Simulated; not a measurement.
DFT, LDA, plane waves, its soft PAW files of 3 December, spin-polarised: RbGdSe2, primitive cell, atoms displaced (from the phase in space group 166, mp-10781), 4 atoms, spin-polarised from a ferromagnetic start (7 μB on Gd). Basis and mesh were picked for this test and aren't claimed converged.

```yaml
cell: 8.32, 8.32, 8.32 Å; 29.8, 29.8, 29.8°
distance_to_the_nearest_atom: 2.86 to 3.41 Å
task: single point
k mesh: 4×4×4
hamiltonian.xc: lda
kind_of_files: paw
scf.occupations.method: fermi_dirac
scf.occupations.width: 0.05 eV
output.forces: true
magnetization.spin_polarized: true
binding of workers (--pin): off
k-point pools (--kpoint-pools): 1
memory maximum (--max-ram): 8GiB
accuracy: medium (default)
basis.precision: auto (default)
basis.xc_grid: 1 (default)
scf.eigensolver.kind: auto (default)
scf.convergence.dr2_threshold: 1e-07 (default)
scf.lower_state_search: light (default)
k-points after symmetry (for each spin): 36
bands_at_the_start: 40
electrons: 59
plane waves at Γ: 2451
cutoff (eV): 420
FFT grid: 30×30×60
symmetry_operations: 1
```

Settings of this run: scf.mixing.algorithm = anderson, scf.mixing.preconditioner = auto, scf.mixing.ndim = 1, scf.algorithm = auto; 4 threads.

```tsv
iteration	dr2 (eV)	Hψ
1	8.47e0	11842
2	1.86e0	5865
3	8.79e-1	3845
4	4.57e-1	3301
5	2.59e-1	3544
6	1.64e-1	3284
7	1.17e-1	3302
8	9.10e-2	3316
9	7.44e-2	3331
10	6.25e-2	3248
11	5.22e-2	3165
12	4.40e-2	3396
13	3.64e-2	3132
14	2.99e-2	3132
…	…	…
24	3.70e-4	2880
25	2.42e-4	2880
26	1.60e-4	2880
27	1.06e-4	2880
28	7.03e-5	2880
29	4.70e-5	2880
30	3.15e-5	2880
31	2.12e-5	2880
…	…	…
39	9.61e-7	2880
40	6.58e-7	2880
41	4.51e-7	2880
42	3.60e-7	2880
43	2.45e-7	2880
44	1.66e-7	2880
45	1.13e-7	2880
46	7.75e-8	5688
```

It converged after 46 SCF iterations.

The cycle is slow. Which setting should be changed?

One answer among several that fit: scf.mixing.ndim = 16 (14 SCF iterations), all else kept. The other changes of this size gave: scf.mixing.ndim = not set (19); scf.mixing.ndim = 4 (21). With more settings changed, the fewest of all runs of this system: scf.mixing.algorithm = auto (default), scf.mixing.ndim = not set, scf.algorithm = direct_min (11). Its iterations are of another kind and cost more each, so this count doesn't make it the faster choice. In that run the program took: scf.eigensolver.kind band_cg, --slots 4. The change to scf.mixing.ndim = 16 moves the result by: energy under 0.001 meV/atom, forces (largest component) 0.029 meV/Å, magnetization under 0.001 μB/atom, absolute magnetization under 0.001 μB/atom. Counts are of single runs.

Keys are those of the program.
